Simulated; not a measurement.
Data:

End structure of H on the unreconstructed (001) surface of TiAl3 (top plane 2 Al), one in a 2x2 cell, started at the site 'bridge Al-Al (span 2.7 Å)':

```
CELL_PARAMETERS angstrom
      7.69238     0.00000     0.00000
      0.00000     7.69238     0.00000
      0.00000     0.00000    28.00000
ATOMIC_POSITIONS crystal
  Al 0.25000 0.00000 0.34996
  Al 0.25000 0.50000 0.34996
  Al 0.75000 0.00000 0.34996
  Al 0.75000 0.50000 0.34996
  Al 0.00000 0.25000 0.34996
  Al 0.00000 0.75000 0.34996
  Al 0.50000 0.25000 0.34996
  Al 0.50000 0.75000 0.34996
  Al 0.00000 0.00000 0.42513
  Al 0.00000 0.50000 0.42513
  Al 0.50000 0.00000 0.42513
  Al 0.50000 0.50000 0.42513
  Ti 0.25000 0.25000 0.42282
  Ti 0.25000 0.75000 0.42282
  Ti 0.75000 0.25000 0.42282
  Ti 0.75000 0.75000 0.42282
  Al 0.00048 0.24976 0.50031
  Al 0.99980 0.74996 0.49986
  Al 0.49952 0.24960 0.50013
  Al 0.49960 0.74999 0.50000
  Al 0.24976 0.00048 0.50031
  Al 0.24960 0.49952 0.50013
  Al 0.74996 0.99980 0.49986
  Al 0.74999 0.49960 0.50000
  Al 0.24945 0.24945 0.57722
  Al 0.24919 0.74734 0.57482
  Al 0.74734 0.24919 0.57482
  Al 0.74917 0.74917 0.57469
  Ti 0.99847 0.99847 0.57653
  Ti 0.00082 0.49688 0.57845
  Ti 0.49688 0.00082 0.57845
  Ti 0.50120 0.50120 0.57584
  Al 0.24231 0.99484 0.65175
  Al 0.25481 0.50180 0.65065
  Al 0.74760 0.99781 0.64923
  Al 0.74958 0.50071 0.64971
  Al 0.99484 0.24231 0.65175
  Al 0.99781 0.74760 0.64923
  Al 0.50180 0.25481 0.65065
  Al 0.50071 0.74958 0.64971
  H  0.13335 0.13335 0.69375
```

Model: 41-atom slab, 8.4 Å thick at the start under the adsorbate (thin: gaps and levels are the slab's own), 4x4x1 mesh, Fermi-Dirac 0.1 eV, dipole correction, 16 atoms held, the rest relaxed; held to the start's symmetry, so lower structures may exist; no spin, no spin-orbit, no U, no dispersion correction.

More negative is more strongly bound.

**Question.** Give the work function of the top face at the level PBE.

**Answer.** 4.28 eV

**Question.** From the coordinates above, how high does the H atom sit over the mean height of the top plane of Al atoms?

**Answer.** 1.216 Å

**Question.** What adsorption energy against ½ H2(g) does PBE give?

**Answer.** 0.034 eV

**Question.** What change of the work function does PBE give?

**Answer.** 0.021 eV
